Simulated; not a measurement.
Data:

End structure of H on the 1x1 (111) surface of fcc Pd, one in a 3x3 cell, started at the site 'hollow Pd-Pd-Pd over Pd at depth 4.5 Å':

```yaml
crystal:
  lattice:
    - [8.36583, 0.00000, 0.00000]
    - [-4.18292, 7.24502, 0.00000]
    - [0.00000, 0.00000, 26.00000]
  atoms:
    - { symbol: Pd, position: [0.11111, 0.22222, 0.36893] }
    - { symbol: Pd, position: [0.11111, 0.55556, 0.36893] }
    - { symbol: Pd, position: [0.11111, 0.88889, 0.36893] }
    - { symbol: Pd, position: [0.44444, 0.22222, 0.36893] }
    - { symbol: Pd, position: [0.44444, 0.55556, 0.36893] }
    - { symbol: Pd, position: [0.44444, 0.88889, 0.36893] }
    - { symbol: Pd, position: [0.77778, 0.22222, 0.36893] }
    - { symbol: Pd, position: [0.77778, 0.55556, 0.36893] }
    - { symbol: Pd, position: [0.77778, 0.88889, 0.36893] }
    - { symbol: Pd, position: [0.22222, 0.11111, 0.45653] }
    - { symbol: Pd, position: [0.22222, 0.44444, 0.45653] }
    - { symbol: Pd, position: [0.22222, 0.77778, 0.45653] }
    - { symbol: Pd, position: [0.55556, 0.11111, 0.45653] }
    - { symbol: Pd, position: [0.55556, 0.44444, 0.45653] }
    - { symbol: Pd, position: [0.55556, 0.77778, 0.45653] }
    - { symbol: Pd, position: [0.88889, 0.11111, 0.45653] }
    - { symbol: Pd, position: [0.88889, 0.44444, 0.45653] }
    - { symbol: Pd, position: [0.88889, 0.77778, 0.45653] }
    - { symbol: Pd, position: [0.00009, 0.00004, 0.54378] }
    - { symbol: Pd, position: [0.00006, 0.33327, 0.54358] }
    - { symbol: Pd, position: [0.00006, 0.66678, 0.54358] }
    - { symbol: Pd, position: [0.33329, 0.00004, 0.54378] }
    - { symbol: Pd, position: [0.33329, 0.33325, 0.54378] }
    - { symbol: Pd, position: [0.33329, 0.66664, 0.54341] }
    - { symbol: Pd, position: [0.66669, 0.00005, 0.54341] }
    - { symbol: Pd, position: [0.66655, 0.33327, 0.54358] }
    - { symbol: Pd, position: [0.66669, 0.66664, 0.54341] }
    - { symbol: Pd, position: [0.10945, 0.22389, 0.63234] }
    - { symbol: Pd, position: [0.11105, 0.55553, 0.63105] }
    - { symbol: Pd, position: [0.10945, 0.88556, 0.63234] }
    - { symbol: Pd, position: [0.44777, 0.22389, 0.63234] }
    - { symbol: Pd, position: [0.44531, 0.55729, 0.63110] }
    - { symbol: Pd, position: [0.44531, 0.88802, 0.63110] }
    - { symbol: Pd, position: [0.77781, 0.22228, 0.63105] }
    - { symbol: Pd, position: [0.77781, 0.55553, 0.63105] }
    - { symbol: Pd, position: [0.77604, 0.88802, 0.63110] }
    - { symbol: H, position: [0.22222, 0.11111, 0.66212] }
```

Set-up: 37 atoms, 6.8 Å thick at the start under the adsorbate (thin: gaps and levels are the slab's own); mesh 4x4x1; 0.1 eV smearing; dipole correction on; 18 atoms held, the rest relaxed; start symmetry kept, larger cells not searched; no spin, no spin-orbit, no U, no dispersion correction. At the end it is bonded to 3 Pd. In PBE it is, or lies within 0.03 eV of, the lowest of the starts that converged.

A negative adsorption energy means that the adsorbate is more stable on the surface than in its reference.

### Question
What adsorption energy against ½ H2(g) does PBE run with an electronic-structure code give?

### Answer
-0.64 eV

### Question
What change of the work function does PBE give?

### Answer
0.033 eV

### Question
What is the computed work function of the top face (PBE)?

### Answer
5.27 eV

### Question
What change of the step from the bottom to the top vacuum level, against the clean slab does PBE give?

### Answer
0.036 eV
